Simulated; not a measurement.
The structure below was relaxed with PBE (PAW; 420 eV plane waves; without spin-orbit coupling).

Space group Cmmm (No. 65); a = 7.216 Å, b = 10.204 Å, c = 3.608 Å, α = 90.00°, β = 90.00°, γ = 90.00°

| atom | site | symmetry | x | y | z |
|---|---|---|---|---|---|
| Hf | 4e | ..2/m | 0.2500 | 0.2500 | 0.0000 |
| Hf | 2c | mmm | 0.0000 | 0.5000 | 0.5000 |
| Zr | 2d | mmm | 0.5000 | 0.5000 | 0.5000 |
| O | 8q | ..m | 0.2508 | 0.1253 | 0.5000 |
| O | 4i | m2m | 0.0000 | 0.3751 | 0.0000 |
| O | 4i | m2m | 0.0000 | 0.1257 | 0.0000 |

Question: Write out a cell with all atoms.

Answer: 
```cif
data_Hf6O16Zr2
_chemical_formula_sum 'Hf6 Zr2 O16'
_space_group_name_H-M_alt 'P 1'
_space_group_IT_number 1
_cell_length_a 7.21562
_cell_length_b 10.20430
_cell_length_c 3.60770
_cell_angle_alpha 90.000
_cell_angle_beta 90.000
_cell_angle_gamma 90.000
loop_
_space_group_symop_operation_xyz
  'x, y, z'
loop_
_atom_site_label
_atom_site_type_symbol
_atom_site_fract_x
_atom_site_fract_y
_atom_site_fract_z
_atom_site_occupancy
Hf1 Hf 0.25000 0.25000 0.00000 1
Hf2 Hf 0.50000 0.00000 0.50000 1
Zr1 Zr 0.00000 0.00000 0.50000 1
Hf3 Hf 0.25000 0.75000 0.00000 1
O1 O 0.25082 0.12526 0.50000 1
O2 O 0.50000 0.87515 0.00000 1
O3 O 0.50000 0.37432 0.00000 1
O4 O 0.74918 0.12526 0.50000 1
O5 O 0.25082 0.87474 0.50000 1
O6 O 0.50000 0.62568 0.00000 1
O7 O 0.50000 0.12485 0.00000 1
O8 O 0.74918 0.87474 0.50000 1
Hf4 Hf 0.75000 0.75000 0.00000 1
Hf5 Hf 0.00000 0.50000 0.50000 1
Zr2 Zr 0.50000 0.50000 0.50000 1
Hf6 Hf 0.75000 0.25000 0.00000 1
O9 O 0.75082 0.62526 0.50000 1
O10 O 0.00000 0.37515 0.00000 1
O11 O 0.00000 0.87432 0.00000 1
O12 O 0.24918 0.62526 0.50000 1
O13 O 0.75082 0.37474 0.50000 1
O14 O 0.00000 0.12568 0.00000 1
O15 O 0.00000 0.62485 0.00000 1
O16 O 0.24918 0.37474 0.50000 1
```
This is the conventional cell.

Each cell is one ordered arrangement of few atoms, which overstates ordering effects compared with a random alloy. Stability against distortions was not tested. The cell was made from HfO2 by this change: x(Zr) = 0.25, 12 atoms, Cmmm.
